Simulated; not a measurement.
Surface: Si(100) 2x1 dimer surface, one row of 4 dimers, 5 layers, bottom layer H-capped and fixed, every top atom capped by H; cell 7.7 x 15.3 Å; about 5 Å thick over the host's atoms, 24 atoms held; the lower dihydride is canted and the layers over it are shifted sideways by a few tenths of an Å, alike in all states. Calculation: PBE-D3(BJ) (plane waves to 420 eV, PAW). Sampling: 2x1x1 k points. The slab states were run without spin polarisation. No spin-orbit coupling. A thicker slab, a larger cell or a denser mesh can move such energies by a tenth of an eV or more. All energies are electronic energies at 0 K, without vibrations. Each state was relaxed from one prepared geometry.

One HBr a cell is brought to the product of an earlier step (HBr adds across Si-Si bond number 1 of a surface Si: Br to it, H to its neighbour). Relaxed result near the molecule:

```
atom    x (Å)   y (Å)   z (Å)
------  -----  ------  ------
Si(3)   4.057   4.467   7.602
Si(5)   1.001   6.375   6.390
Si(7)   4.718   6.356   6.372
H(30)   8.801   4.448   9.015
H(31)   4.590   4.456   9.012
Si(32)  1.309   8.310   7.675
Si(34)  5.156   8.313   7.589
Si(36)  1.002  10.242   6.386
Si(38)  4.710  10.267   6.374
H(60)   6.659   8.304   7.544
H(61)   0.665   8.299   9.025
Br(p0)  4.808   8.292   9.814
H(p1)   2.790   8.313   7.933
Br(q0)  6.779   4.957  11.264
H(q1)   5.773   4.921  10.230
```

Question: What is the adsorption energy against the free HBr and the slab before, and how much of it is dispersion?

Answer: -0.18 eV (negative: bound); the D3 term gives -0.16 eV of it. Its closest contacts to the rest of the cell: H(q1)...H(31) 1.76 Å, Br(q0)...H(30) 3.07 Å, H(q1)...Si(3) 3.17 Å.
